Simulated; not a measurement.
**KNbO3, response to strain**

Take KNbO₃ (space group P4mm, No. 99; a = 3.992 Å, c = 4.229 Å) as the base. Axes: x, y, z lie along a, b, c of the conventional cell.

Strains are applied to the cell and any free atomic positions relax; under biaxial strain the out-of-plane vector relaxes too.

Levels (PAW, earlier PAW set): PBE (420 eV, spin-orbit coupling left out); r2SCAN (500 eV, no SOC).

The base cell above is that of PBE; each level relaxes its own structures.

Notes on the quantities. energy relative to the base: free energy F.

```csv
case,"energy relative to the base, PBE","energy relative to the base, r2SCAN"
"biaxial strain +0.52 %, plane normal [001], relaxed out of plane",+0.6 meV/atom,+0.8 meV/atom
isotropic strain −2.40 %,+31 meV/atom,+36 meV/atom
uniaxial strain ε_yy = +1.43 %,+2.7 meV/atom,+3.0 meV/atom
```

The two levels differ by at most about 5.4 meV/atom. They put the cases in the same order.

Whether these cells are dynamically stable was not tested. This is not the structure that KNbO3 has at room temperature and ambient pressure.
